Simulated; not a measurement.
A 190-atom cell of H interstitial started on O in crystalline InGaZnO4 (ordered Ga and Zn layers), charge +1, off equilibrium (a step of a relaxation). Method: PBE, PAW (plane waves to 420 eV). Γ-point k-points, no spin polarisation. The relaxation began from host sites, with small random moves. Other starts of this defect can end lower.

```
190
Lattice="-5.034 8.719 0.000 10.068 0.000 0.000 0.000 0.000 -26.111" Properties=species:S:1:pos:R:3 pbc="T T T"
In     0.006    -0.003    -0.053
In     1.681     0.970   -17.503
In     0.031     2.048    -8.980
Ga     0.003     0.001   -20.557
Ga     1.678     0.972   -11.848
Ga     0.008     1.933    -3.127
Zn     0.045    -0.044    -5.449
Zn     1.678     0.971   -23.113
Zn     0.004     1.934   -14.437
O      0.018    -0.014    -3.158
O     -0.141     0.090    -7.555
O      0.001     0.000   -18.576
O      0.001    -0.002   -22.552
O      1.666     0.950    -9.868
O      1.677     0.970   -13.831
O      1.678     0.968   -20.570
O      1.687     0.966   -25.114
O      0.007     1.931    -1.159
O      0.004     1.923    -5.120
O     -0.001     1.951   -11.820
O      0.002     1.938   -16.422
In     3.367    -0.002    -0.063
In     5.035     0.970   -17.502
In     3.364     1.943    -8.787
Ga     3.360     0.001   -20.556
Ga     5.035     0.970   -11.848
Ga     3.365     1.935    -3.134
Zn     3.374    -0.011    -5.700
Zn     5.040     0.969   -23.116
Zn     3.357     1.942   -14.429
O      3.369     0.000    -3.168
O      3.303    -0.005    -7.713
O      3.359     0.003   -18.578
O      3.360    -0.002   -22.547
O      5.032     0.965    -9.854
O      5.037     0.976   -13.829
O      5.037     0.971   -20.570
O      5.040     0.968   -25.115
O      3.361     1.937    -1.168
O      3.360     1.935    -5.150
O      3.357     1.946   -11.836
O      3.354     1.938   -16.416
In     6.716    -0.002    -0.069
In     8.392     0.971   -17.504
In     6.724     1.926    -8.797
Ga     6.718    -0.002   -20.552
Ga     8.393     0.963   -11.862
Ga     6.713     1.932    -3.144
Zn     6.711     0.022    -5.689
Zn     8.389     0.967   -23.112
Zn     6.710     1.942   -14.431
O      6.725    -0.011    -3.179
O      6.742    -0.016    -7.719
O      6.710     0.002   -18.575
O      6.715    -0.002   -22.550
O      8.418     0.951    -9.870
O      8.394     0.968   -13.839
O      8.392     0.967   -20.569
O      8.394     0.967   -25.115
O      6.717     1.933    -1.173
O      6.712     1.925    -5.141
O      6.719     1.942   -11.826
O      6.713     1.938   -16.415
In    -1.674     2.901    -0.072
In     0.002     3.878   -17.500
In    -1.685     4.856    -8.772
Ga    -1.676     2.909   -20.557
Ga    -0.005     3.892   -11.891
Ga    -1.674     4.838    -3.132
Zn    -1.647     2.922    -5.689
Zn     0.000     3.874   -23.122
Zn    -1.681     4.845   -14.439
O     -1.671     2.900    -3.192
O     -1.614     2.838    -7.713
O     -1.675     2.907   -18.575
O     -1.672     2.905   -22.547
O     -0.010     3.943    -9.901
O     -0.001     3.875   -13.860
O      0.004     3.876   -20.570
O      0.005     3.871   -25.117
O     -1.671     4.836    -1.167
O     -1.672     4.837    -5.143
O     -1.682     4.848   -11.858
O     -1.677     4.846   -16.421
In     1.685     2.905    -0.068
In     3.359     3.877   -17.505
In     1.675     4.853    -8.780
Ga     1.679     2.908   -20.553
Ga     3.359     3.881   -11.855
Ga     1.680     4.841    -3.144
Zn     1.709     2.893    -5.700
Zn     3.356     3.871   -23.116
Zn     1.687     4.849   -14.438
O      1.684     2.898    -3.193
O      1.640     2.889    -7.736
O      1.679     2.906   -18.576
O      1.681     2.905   -22.549
O      3.351     3.895    -9.858
O      3.360     3.880   -13.835
O      3.359     3.873   -20.569
O      3.361     3.871   -25.115
O      1.684     4.836    -1.173
O      1.682     4.839    -5.147
O      1.678     4.846   -11.862
O      1.681     4.845   -16.424
In     5.039     2.902    -0.075
In     6.713     3.876   -17.500
In     5.037     4.839    -8.786
Ga     5.037     2.904   -20.558
Ga     6.716     3.876   -11.848
Ga     5.037     4.839    -3.139
Zn     5.046     2.905    -5.715
Zn     6.715     3.876   -23.119
Zn     5.037     4.849   -14.431
O      5.040     2.904    -3.183
O      5.043     2.911    -7.718
O      5.037     2.907   -18.573
O      5.039     2.906   -22.550
O      6.727     3.882    -9.845
O      6.708     3.878   -13.830
O      6.715     3.875   -20.570
O      6.718     3.868   -25.117
O      5.038     4.841    -1.167
O      5.031     4.842    -5.145
O      5.037     4.857   -11.822
O      5.035     4.846   -16.417
In    -3.350     5.805    -0.063
In    -1.676     6.783   -17.508
In    -3.328     7.737    -8.837
Ga    -3.356     5.814   -20.553
Ga    -1.680     6.784   -11.867
Ga    -3.333     7.735    -3.100
Zn    -3.356     5.796    -5.697
Zn    -1.677     6.782   -23.110
Zn    -3.354     7.754   -14.435
O     -3.350     5.798    -3.170
O     -3.367     5.856    -7.703
O     -3.354     5.814   -18.575
O     -3.351     5.812   -22.550
O     -1.673     6.779    -9.873
O     -1.680     6.785   -13.844
O     -1.675     6.780   -20.569
O     -1.671     6.776   -25.118
O     -3.349     7.743    -1.146
O     -3.303     7.718    -5.104
O     -3.356     7.748   -11.837
O     -3.354     7.752   -16.422
In     0.006     5.809    -0.076
In     1.678     6.783   -17.506
In    -0.016     7.752    -8.775
Ga     0.002     5.811   -20.559
Ga     1.667     6.777   -11.879
Ga     0.009     7.745    -3.137
Zn     0.011     5.810    -5.695
Zn     1.681     6.780   -23.120
Zn    -0.004     7.761   -14.438
O      0.004     5.808    -3.180
O     -0.007     5.806    -7.701
O      0.004     5.815   -18.577
O      0.006     5.812   -22.550
O      1.629     6.760    -9.891
O      1.679     6.783   -13.855
O      1.682     6.783   -20.568
O      1.682     6.776   -25.121
O      0.006     7.747    -1.168
O      0.009     7.747    -5.143
O     -0.003     7.757   -11.858
O     -0.001     7.754   -16.419
In     3.361     5.805    -0.072
In     5.036     6.782   -17.499
In     3.281     7.689    -8.900
Ga     3.360     5.814   -20.558
Ga     5.037     6.788   -11.864
Ga     3.360     7.739    -3.108
Zn     3.354     5.809    -5.720
Zn     5.038     6.777   -23.120
Zn     3.357     7.753   -14.441
O      3.360     5.810    -3.177
O      3.357     5.850    -7.721
O      3.360     5.814   -18.576
O      3.358     5.811   -22.549
O      5.045     6.821    -9.844
O      5.032     6.788   -13.843
O      5.038     6.780   -20.571
O      5.037     6.774   -25.114
O      3.367     7.748    -1.151
O      3.360     7.739    -5.131
O      3.349     7.742   -11.826
O      3.354     7.753   -16.422
H     -0.892     0.649    -7.238
```

Question: Which atoms (counted from 1) feel the largest forces, and how much energy is released by the end of this relaxation?

Answer: 
| atom | Fx | Fy | Fz | size (eV/Å) |
|---|---|---|---|---|
| O11 | -0.56 | 0.26 | -0.06 | 0.62 |
| In3 | -0.13 | -0.34 | 0.31 | 0.48 |
| Ga5 | 0.10 | -0.05 | -0.36 | 0.37 |
| In171 | 0.24 | 0.24 | 0.10 | 0.35 |
| In129 | 0.24 | -0.17 | -0.16 | 0.33 |
Relaxation lowers the energy by 0.17 eV.
